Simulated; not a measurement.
Electronic density of states of amorphous alumina (Al32O48), density 2.97 g/cm³, on a 2×2×2 Γ-centred mesh with a Gaussian width of 0.1 eV; energies count from the Fermi level, whose place inside the gap is arbitrary. Cell and mesh are small, so fine structure isn't converged. Method: PBE, scalar-relativistic without spin-orbit coupling (plane waves to 420 eV, PAW). Sampling: a 2×2×2 Γ-centred mesh; Fermi-Dirac width 0.02 eV; no spin polarisation. At PBE the levels at the filled edge of the gap are localised (band-tail or defect states), and the nearest spread-out levels lie 4.1 eV apart at the zone centre.

Preparation: random packing, a CHGNet melt and quench, and a DFT relaxation. O atoms were pushed apart under 1.9 Å during the dynamics, to hinder bonds among them. The hot cell started wider than the set density and was brought back towards it in steps. It is the lowest in DFT energy of 2 quenches. It is a model cell: composition and starting density were chosen by hand, and all elements were melted together. No dispersion term was used. A short ab initio anneal came between quench and relaxation. Its density started from a set value of 2.90 and ended at 2.97 g/cm³. The quench (nominally 280 K/ps over its main leg) was far faster than any real one, so the model tends to hold more defects than a real film. Values belong to this one cell and scatter from quench to quench. Volume and shape were free in the relaxation.

(E - EF (eV), states/(eV atom)): (-12.00, 0.00); (-11.90, 0.00); (-11.80, 0.00); (-11.70, 0.00); (-11.60, 0.00); (-11.50, 0.00); (-11.40, 0.00); (-11.30, 0.00); (-11.20, 0.00); (-11.10, 0.00); (-11.00, 0.00); (-10.90, 0.00); (-10.80, 0.00); (-10.70, 0.00); (-10.60, 0.00); (-10.50, 0.00); (-10.40, 0.00); (-10.30, 0.00); (-10.20, 0.00); (-10.10, 0.00); (-10.00, 0.00); (-9.90, 0.00); (-9.80, 0.00); (-9.70, 0.00); (-9.60, 0.00); (-9.50, 0.00); (-9.40, 0.00); (-9.30, 0.00); (-9.20, 0.00); (-9.10, 0.00); (-9.00, 0.00); (-8.90, 0.00); (-8.80, 0.00); (-8.70, 0.01); (-8.60, 0.09); (-8.50, 0.21); (-8.40, 0.26); (-8.30, 0.32); (-8.20, 0.35); (-8.10, 0.32); (-8.00, 0.34); (-7.90, 0.39); (-7.80, 0.41); (-7.70, 0.38); (-7.60, 0.39); (-7.50, 0.43); (-7.40, 0.41); (-7.30, 0.41); (-7.20, 0.40); (-7.10, 0.36); (-7.00, 0.35); (-6.90, 0.37); (-6.80, 0.41); (-6.70, 0.44); (-6.60, 0.46); (-6.50, 0.50); (-6.40, 0.53); (-6.30, 0.56); (-6.20, 0.52); (-6.10, 0.51); (-6.00, 0.60); (-5.90, 0.55); (-5.80, 0.52); (-5.70, 0.53); (-5.60, 0.53); (-5.50, 0.52); (-5.40, 0.53); (-5.30, 0.59); (-5.20, 0.61); (-5.10, 0.62); (-5.00, 0.64); (-4.90, 0.64); (-4.80, 0.63); (-4.70, 0.67); (-4.60, 0.71); (-4.50, 0.76); (-4.40, 0.77); (-4.30, 0.76); (-4.20, 0.72); (-4.10, 0.72); (-4.00, 0.71); (-3.90, 0.71); (-3.80, 0.73); (-3.70, 0.76); (-3.60, 0.74); (-3.50, 0.77); (-3.40, 0.83); (-3.30, 0.73); (-3.20, 0.65); (-3.10, 0.71); (-3.00, 0.68); (-2.90, 0.60); (-2.80, 0.54); (-2.70, 0.59); (-2.60, 0.63); (-2.50, 0.51); (-2.40, 0.51); (-2.30, 0.47); (-2.20, 0.31); (-2.10, 0.23); (-2.00, 0.26); (-1.90, 0.29); (-1.80, 0.21); (-1.70, 0.07); (-1.60, 0.00); (-1.50, 0.00); (-1.40, 0.00); (-1.30, 0.00); (-1.20, 0.00); (-1.10, 0.00); (-1.00, 0.00); (-0.90, 0.00); (-0.80, 0.00); (-0.70, 0.00); (-0.60, 0.00); (-0.50, 0.00); (-0.40, 0.00); (-0.30, 0.00); (-0.20, 0.00); (-0.10, 0.00); (0.00, 0.00); (0.10, 0.00); (0.20, 0.00); (0.30, 0.00); (0.40, 0.00); (0.50, 0.00); (0.60, 0.00); (0.70, 0.00); (0.80, 0.00); (0.90, 0.00); (1.00, 0.00); (1.10, 0.00); (1.20, 0.00); (1.30, 0.00); (1.40, 0.00); (1.50, 0.00); (1.60, 0.00); (1.70, 0.01); (1.80, 0.01); (1.90, 0.00); (2.00, 0.00); (2.10, 0.00); (2.20, 0.00); (2.30, 0.00); (2.40, 0.02); (2.50, 0.05); (2.60, 0.07); (2.70, 0.04); (2.80, 0.01); (2.90, 0.02); (3.00, 0.06); (3.10, 0.08); (3.20, 0.06); (3.30, 0.10); (3.40, 0.08); (3.50, 0.04); (3.60, 0.03); (3.70, 0.05); (3.80, 0.07); (3.90, 0.08); (4.00, 0.09); (4.10, 0.08); (4.20, 0.12); (4.30, 0.14); (4.40, 0.15); (4.50, 0.18); (4.60, 0.20); (4.70, 0.18); (4.80, 0.17); (4.90, 0.18); (5.00, 0.21); (5.10, 0.26); (5.20, 0.30); (5.30, 0.33); (5.40, 0.37); (5.50, 0.36); (5.60, 0.36); (5.70, 0.35); (5.80, 0.33); (5.90, 0.37); (6.00, 0.35); (6.10, 0.35); (6.20, 0.35); (6.30, 0.34)

The level gap on this mesh is 3.53 eV; the broadening fills part of it in the curve.
